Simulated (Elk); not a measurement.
Worked example: self-consistent single point of GaAs (F-43m, 2 atoms in the cell) in Elk.

Method of the run: PBE, spin-orbit coupling in second variation, all-electron FP-LAPW, Elk's shipped species files, APW+lo basis with extra local orbitals (Elk).

```
GaAs
1.0
    0.00000     2.93460     2.93460
    2.93460     0.00000     2.93460
    2.93460     2.93460     0.00000
Ga As
1 1
Direct
  0.00000   0.00000   0.00000
  0.25000   0.25000   0.25000
```

Reference input (self-consistent single point, DFT, PBE, all-electron FP-LAPW, Elk's shipped species files, APW+lo basis with extra local orbitals): xctype = 20; rgkmax = 8; stype = 0; swidth = 0.00734986 Ha; ngridk = 7 7 7; gmaxvr = 16 1/bohr; nxlo = 2; lorbcnd = true; rmtscf = 0.94; lmaxi = 3. This run's input differs from it in these lines:

```diff
@@ -5,2 +5,5 @@
   20
+
+spinorb
+  .true.
 
@@ -23,2 +26,5 @@
   3
+
+nempty
+  10
```

Output (repeated stretches shortened):

```
│ Self-consistent loop started │
│ Loop number : 1 │
 total energy                :     -4209.83545944
 total moment                :   0.3935024543E-19  0.1889795847E-19  0.7072402353E-20
│ Loop number : 2 │
 total energy                :     -4209.81677158
 total moment                :   0.3312939659E-19  0.2881046191E-19 -0.4071358949E-19
RMS change in Kohn-Sham potential (target) :   0.1026239564     (  0.1000000000E-05)
Absolute change in total energy (target)   :   0.1868785843E-01 (  0.1000000000E-03)
│ Loop number : 3 │
 total energy                :     -4209.62811131
   [... lines left out ...]
 total energy                :     -4205.39807498
 total moment                :   0.7985681274E-20  0.6284710568E-19  0.1379078648E-19
RMS change in Kohn-Sham potential (target) :   0.1491640223E-06 (  0.1000000000E-05)
Absolute change in total energy (target)   :   0.2330960260E-03 (  0.1000000000E-03)
│ Loop number : 14 │
 total energy                :     -4205.39807241
 total moment                :  -0.1995026340E-19  0.4345577088E-19  0.4646042005E-19
RMS change in Kohn-Sham potential (target) :   0.8304384011E-07 (  0.1000000000E-05)
Absolute change in total energy (target)   :   0.6084330562E-04 (  0.1000000000E-03)
Convergence targets achieved

│ Loop number : 15 │

Energies :
 Fermi                       :     0.148107798434
 xc effective B-field        :    -0.180548247406E-10
 external B-field            :      0.00000000000
 total energy                :     -4205.39806779
 (external B-field energy excluded from total)

Density of states at Fermi energy :    1.390193683
 (states/Hartree/unit cell)

Estimated indirect band gap :   0.2322432936E-01
 from k-point      1 to k-point      5
Estimated direct band gap   :   0.4736436023E-01
 at k-point      7

Charges :
 core                        :    36.00000000
 valence                     :    28.00000000
 interstitial                :    3.606137692
 muffin-tins (core leakage)
  species :    1 (Ga)
   atom    1                 :    29.31504277     (  0.1604555324E-02)
  species :    2 (As)
   [... lines left out ...]
 muffin-tins
  species :    1 (Ga)
   atom    1                 :  -0.3879809621E-20 -0.9364922038E-20 -0.5771015347E-21
  species :    2 (As)
   atom    1                 :  -0.4550931973E-20 -0.4426127279E-19  0.2491528278E-20
 total in muffin-tins        :  -0.8430741595E-20 -0.5362619482E-19  0.1914426744E-20
 total moment                :  -0.7134031762E-20 -0.2425412631E-19  0.8293206451E-20

│ Self-consistent loop stopped │
```

The run converged in 15 iterations. The count includes the last loop, which Elk runs after its targets are met. 

The starting cell comes from a database of computed structures (which also holds hypothetical and non-ambient phases and stackings), without a prior relaxation at this level. Its lattice was rescaled by a random factor within 2.5 % of one. Values depend on the basis (sphere radii, cutoffs, local orbitals), which need not be converged. The run gives no clean gap (levels at the Fermi energy touch, overlap or are partly filled at this smearing), which alone does not show that the compound is a metal. The log's line on a gap gives a spacing of levels on this mesh, which the program prints for metals too.

Cost on one core of a shared machine: roughly 40 s.
